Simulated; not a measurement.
```
CELL_PARAMETERS angstrom
      3.31285     0.00000     0.00000
     -1.65642     2.86901     0.00000
      0.00000     0.00000    27.60000
ATOMIC_POSITIONS crystal
  S  0.66667 0.33333 0.32965
  Ta 0.33333 0.66667 0.38640
  S  0.66667 0.33333 0.44303
  Se 0.33333 0.66667 0.54904
  W  0.00000 0.00000 0.60961
  Se 0.33333 0.66667 0.67032
```

These are PBE+D3(BJ) (plane waves to 420 eV, PAW) values and carry that method's errors. No spin–orbit coupling; the runs are not spin-polarised; with elements this heavy it can move edges by tenths of an eV. Its k-point mesh 15×15×1, Fermi–Dirac width 0.05 eV. A dipole correction is on.

### Question
Name the layers and their stacking, and give its binding and band alignment.

### Answer
WSe2 (1×1) on TaS2 (1×1), started at parallel, shifted by (2/3,1/3) (TaS2 trigonal-prismatic (1H); WSe2 trigonal-prismatic (1H); facing atoms over hollows or bridges; layers strained to one cell).
The step of the vacuum level across the stack (top less bottom) is -0.80 eV, the in-plane strain of WSe2 against the same sheet relaxed alone is +0.8 % and the interaction energy of the frozen layers comes out as -35.3 meV/Å². The interaction energy without the D3 term at this geometry is +4.6 meV/Å². The work functions of the lower and upper faces comes out as 5.95 and 5.15 eV, the electron and hole barriers of WSe2, by shifting the isolated sheet's edges rigidly with the potential inside it is 1.60 and -0.04 eV and the work function of the free TaS2 face comes out as 5.91 eV. The electron barrier by the Schottky–Mott rule, from the layers frozen as in the stack comes out as 2.37 eV.
